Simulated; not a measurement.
Response to strain in CdIn2Te4

Start from CdIn2Te4 (space group I-4, No. 82; a = 6.2338 Å, c = 12.4200 Å). Axes: x, y, z lie along a, b, c of the conventional cell.

Strains are applied to the cell and any free atomic positions relax; under biaxial strain the out-of-plane vector relaxes too.

Computed with PBEsol/PAW, scalar-relativistic without spin-orbit coupling.

Notes on the quantities. energy relative to the base: free energy F.

```json
[
 {"biaxial strain, plane normal [001], relaxed out of plane (%)": "0", "energy relative to the base (meV/atom)": "0.0"},
 {"biaxial strain, plane normal [001], relaxed out of plane (%)": "0.75", "energy relative to the base (meV/atom)": "?"},
 {"biaxial strain, plane normal [001], relaxed out of plane (%)": "1.5", "energy relative to the base (meV/atom)": "1.5"},
 {"biaxial strain, plane normal [001], relaxed out of plane (%)": "2.25", "energy relative to the base (meV/atom)": "3.3"},
 {"biaxial strain, plane normal [001], relaxed out of plane (%)": "3", "energy relative to the base (meV/atom)": "5.8"}
]
```

Problem. Fit ΔE = Aε² + Bε³ (ε in %) to the rows shown and predict the withheld row.

Solution. Least squares on the printed values gives A = 0.681 and B = -0.012 meV/atom (largest residual 0.0 meV/atom); this predicts 0.4 meV/atom, and the run gives 0.4 meV/atom, in agreement.

Whether these cells are dynamically stable was not tested.
